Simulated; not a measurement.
# S on the 1x1 (110) surface of zinc-blende GaAs (cut with top plane As + Ga), one in a 1x1 cell, started at the site 'hollow As-As-Ga-Ga'

Host crystal: zinc-blende GaAs, with a band gap (PBE, scalar-relativistic without spin-orbit coupling).

Level of theory: PBE (plane waves to 420 eV, PAW).

Set-up: 11 atoms, 8.6 Å thick at the start under the adsorbate (thin: gaps and levels are the slab's own); mesh 6x4x1; 0.01 eV smearing; dipole correction on; 4 atoms held, the rest relaxed; start symmetry kept, larger cells not searched; spin-polarised, no spin-orbit, no U, no dispersion correction. The starting moment vanished. At the end it is bonded to As + 2 Ga. In PBE this state lies 0.10 eV over the lowest of the starts that converged ('bridge As-Ga (span 5.0 Å)', where the adsorbate rearranged the host).

energy of the end state, in which the adsorbate rearranged the host, against ⅛ S8(g): 0.082 eV
gap of the slab: none (the number of filled bands differs between k-points, so bands cross the Fermi level)
highest filled level on this k-mesh, below the top vacuum level: 5.16 eV
change of the step from the bottom to the top vacuum level, against the clean slab: 0.50 eV
energy released by relaxation: 1.21 eV
height of the binding atom over the mean of the host atoms within 0.3 Å of the top one: 0.915 Å
magnetic moment of the cell: 0.00 μB
largest move of a host atom: 1.01 Å
caution: the host itself rearranges in this cell, so the energy holds part of a reconstruction
cost: very roughly 14 core-minutes

A negative adsorption energy means that the adsorbate is more stable on the surface than in its reference.
